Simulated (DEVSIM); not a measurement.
Structure: TiN/Si3N4/p-Ge capacitor, at 300 K.

```csv
layer (left to right),material,thickness (nm),Na (cm⁻³)
1,Si3N4,28.0,-
2,Ge,6000,9.9e15
```

Metal gate on the left, work function 4.7 eV. Fixed charge at the semiconductor interface -5.3e11 cm⁻² (in units of +e); no interface traps.

Constants are typed, rounded textbook-type inputs, not results; the design itself was drawn at random and stands for no fabricated device. Values at 300 K.

```csv
parameter,Si3N4,Ge
gap (eV),5.1,0.664
affinity (eV),2.1,4
permittivity,7.5,16
Nc (cm⁻³),-,1.04e19
Nv (cm⁻³),-,6e18
```

DEVSIM, 1D Poisson equation in equilibrium, Boltzmann statistics, complete ionisation; no quantum confinement or tunnelling. Metal contacts follow the ideal Schottky-Mott rule: no Fermi-level pinning, no interface dipoles.

The Si3N4 thickness was swept, all else fixed.

| Si3N4 thickness (μm) | flat-band voltage (V) | minimum of the low-frequency capacitance (μF/cm²) | threshold voltage (band bending 2φF) (V) | capacitance of the dielectric stack (μF/cm²) |
|---|---|---|---|---|
| 0.011 | 0.34 | 0.0673 | 0.72 | 0.604 |
| 0.015 | 0.39 | 0.0647 | 0.80 | 0.443 |
| 0.02 | 0.46 | 0.0615 | 0.89 | 0.332 |
| 0.024 | 0.51 | 0.0598 | 0.96 | 0.277 |
| 0.028 | 0.56 | 0.0574 | 1.04 | 0.237 |
| 0.034 | 0.64 | 0.0545 | 1.15 | 0.195 |

From the first row to the last the flat-band voltage goes from 0.34 to 0.64. From the first row to the last the minimum of the low-frequency capacitance goes from 0.0673 to 0.0545.
